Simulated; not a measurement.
# (Y,La)N: LaY7N8

A 16-atom cell of (Y,La)N started in the wurtzite structure, site fractions Y 0.875, La 0.125, short-range order -0.14 among the nearest mixed sites of the first mixed sublattice (0 is random, a negative value favours unlike neighbours), space group Pmm2 at the end, an ordered arrangement that its symmetry holds. The cell is hypothetical, since YN and LaN both crystallise in the rocksalt structure. It left wurtzite on relaxation for nearly flat layers of Y, La and N, in which each metal atom has five N neighbours.

Calculation: PBE (plane waves to 420 eV, PAW). No spin–orbit coupling; PBE gaps are too small against experiment. Its k-point mesh 3×4×4, Fermi–Dirac width 0.01 eV.

```
Item                                                                                                                                                                                                                                Result
--------------------------------------------------------  --------------------------------------------------------------------------------------------------------------------------------------------------------------------------------
volume per atom                                                                                                                                                                                                                   17.82 Å³
N–Y bonds (within 1.22 times the sum of covalent radii)                                                                                                                                       2.395 Å on average, from 2.289 to 2.493 (35)
La–N bonds (within 1.22 times the sum of covalent radii)                                                                                                                                       2.474 Å on average, from 2.459 to 2.490 (5)
check of the structure type                               not passed: over a tenth of the atoms count other neighbours than the ideal type within 1.2 times their shortest bond (scaled by covalent radii), so no mixing enthalpy is given
PBE gap over the mesh and listed points off it                                                                                                                                                                                     0.59 eV
```

```
CELL_PARAMETERS angstrom
      8.13206     0.00000     0.00000
      0.00000     7.04019     0.00017
      0.00000    -0.00003     4.97925
ATOMIC_POSITIONS crystal
  Y  0.00000 0.32219 0.93778
  Y  0.50000 0.33683 0.93787
  Y  0.25534 0.83712 0.93777
  Y  0.74466 0.83712 0.93777
  Y  0.25470 0.16654 0.43790
  Y  0.74530 0.16654 0.43790
  Y  0.50000 0.66889 0.43790
  La 0.00000 0.66468 0.43786
  N  0.00000 0.31329 0.43829
  N  0.50000 0.33772 0.43817
  N  0.26114 0.84086 0.43832
  N  0.73886 0.84086 0.43832
  N  0.25280 0.16700 0.93807
  N  0.74720 0.16700 0.93807
  N  0.50000 0.66841 0.93807
  N  0.00000 0.66496 0.93794
```
